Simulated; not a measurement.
Base system: BN in the zinc blende structure (space group F-43m, No. 216; a = 3.581 Å).

Method: LDA/PAW, no spin-orbit coupling.

Base values:

```
Property                Result
-------------  ---------------
Band gap               4.39 eV
Gap character  indirect, Γ → X
```

It is then changed as follows: cell and atoms relaxed at a pressure of 15 GPa.

What happens to the band gap and gap character?

The band gap grows by 0.04 eV (4.39 eV → 4.43 eV); the gap character is still indirect, Γ → X.

Load acts through the strain it causes; cell and atoms are relaxed under it. Stability against distortions was not tested. No other phases were tried under pressure.
